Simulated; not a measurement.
A (0001) superlattice of 6 layers of AlN and 6 of GaN (both in the wurtzite type), in-plane lattice that of AlN strained by -3 %; the cell holds Al6N12Ga6. The layers are 15.3 Å (AlN) and 16.1 Å (GaN) thick, and the averaged potential energy of an electron has a slope of +4.8 MV/cm × e in AlN.

Method: PBE (plane waves to 420 eV, PAW). Scalar-relativistic, without spin–orbit coupling. Its k-point mesh 9×9×1, Fermi–Dirac width 0.01 eV.

Task: What slope does periodicity ask of GaN, and what drop builds up across AlN?

Result: The potential must return over a period, so the slope in GaN is −(+4.8) × 15.3 / 16.1 = -4.6 MV/cm × e if the steps at the two interfaces cancel; the supercell shows -4.4. The drop across AlN is 0.74 eV.
